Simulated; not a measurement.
Chalcopyrite LiInTe2, treated with r²SCAN+rVV10 (PAW).

Numerical settings: plane-wave cutoff 560 eV, 8×8×8 k mesh, Fermi–Dirac smearing 0.01 eV, scalar-relativistic PAW data made under PBE.

A third-order Birch–Murnaghan fit to the energies gives V0 = 32.659 Å³/atom, B0 = 27.7 GPa, B′ = 4.7.

| V (Å³/atom) | P (GPa) |
|---|---|
| 31.358 | 1.237 |
| 32.012 | ? |
| 32.665 | -0.003 |
| 33.318 | ? |
| 33.972 | ? |

### Question
Estimate the withheld pressures from this fit; the answers are the runs' own values.

### Answer

- 32.012, P (GPa): 0.581
- 33.318, P (GPa): -0.533
- 33.972, P (GPa): -0.996

The formula P = (3/2) B0 (x^(7/3) − x^(5/3)) [1 + (3/4)(B′ − 4)(x^(2/3) − 1)] with x = V0/V meets the computed pressures within 0.01 GPa when these rounded values are put in.

Shape and atoms are relaxed at each volume.

Measured, for comparison: equilibrium volume per atom 31.88 Å³/atom (temperature not stated, no zero-point or thermal correction, from a published cell, temperature and pressure not stated; as tabulated in Ma and Brik (2014), arXiv:1410.7489). Computed less measured: equilibrium volume per atom +2.4 %.

Spin–orbit coupling is not included.

The computed numbers hold no vibrational or temperature effects.

It cost about 2.1 core-hours (a rough figure) of CPU time.
